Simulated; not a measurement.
Abridged output:

```
Relaxation: its limit of steps is 50 (relax.max_steps)
Pseudopotential: Li, paw, valence charge 3
Pseudopotential: F, paw, valence charge 7
Crystal: 2 atoms, lattice volume = 16.828 Å³
Basis set: ecut = 420 eV, 331 PW (Γ), exchange–correlation on 40×40×40 points (8 copies of the dense FFT grid, shifted against one another)
Bands: 9, of which v1, the nominal top of the filled ones, is band 5 counted from 1 (4 counted from 0)
Symmetry: 8 space group operations
k-points: 428 of 2744
Functional: x = pbe(κ = 0.804, μ = 0.2195149727645171), c = pbe(β = 0.06672455060314922)
SCF iter   1: F=—  HF=-1016.169141 eV  |F-HF|=—  |Δ(HF+E_count)|=         —  Δρ=8.06e-4  dr2=5.23e-5  ethr=1.77e-3  ⟨swp⟩=5.4  Hψ=23777  notcnv=0
SCF iter   2: F=—  HF=-1016.169132 eV  |F-HF|=—  |Δ(HF+E_count)|=   8.43e-6  Δρ=1.10e-3  dr2=1.22e-4  ethr=5.23e-7  ⟨swp⟩=2.1  Hψ=8705  notcnv=0
SCF 1 converged in 9 iterations: F = -1016.169132 eV  dr2 = 3.11e-12
relax step   1: F+E_penalty+E_count = -1016.16913164 eV  Δ(F+E_penalty+E_count) = +0.000e0 eV  max|allowed force component| = 3.155e-30 eV/Å  Δτ_max = 0.0000 Å  (9 SCF iters, accepted)
SCF converged after 9 iterations
Free energy (F): -1016.169132 eV
Internal energy: -1016.169132 eV  (E = F + TS)
E sigma→0 (E₀):  -1016.169132 eV
Fermi energy:    5.299420 eV
--- Forces (eV/Å), atoms counted from 1 ---
  atom   1  Li     0.00000000     0.00000000     0.00000000
  atom   2  F      0.00000000     0.00000000    -0.00000000
--- Stress (GPa, compression-positive) ---
        0.030514      -1.377473      -0.000000
       -1.377473       0.030514      -0.000000
       -0.000000      -0.000000      -0.021487
  P = ⅓ Tr σ = 0.0132 GPa (0.132 kbar)
--- Relaxed structure (1 steps of the walk, 1 accepted, 0 SCFs on fresh bases) ---
  atoms:
    - { symbol: Li, position: [0.0, 0.0, 0.0] }
    - { symbol: F, position: [0.5, 0.5, 0.4999999999999999] }
```

**Question.** What was computed, and what are the main results?

**Answer.** LiF, 2 atoms in the cell, with PBE (PAW, no SOC). The last SCF converged to F = -1016.169132 eV, or -508.0846 eV per atom, at a pressure of 0.01 GPa. The total energy compares only with runs of the same code, potentials and settings.

The cells carry an imposed strain or load. Stability against distortions was not tested. The cell was made from LiF in the rock salt structure (space group Fm-3m, No. 225) by this change: tensor shear ε_xy = +1.14 %.

Keys are those of the program.
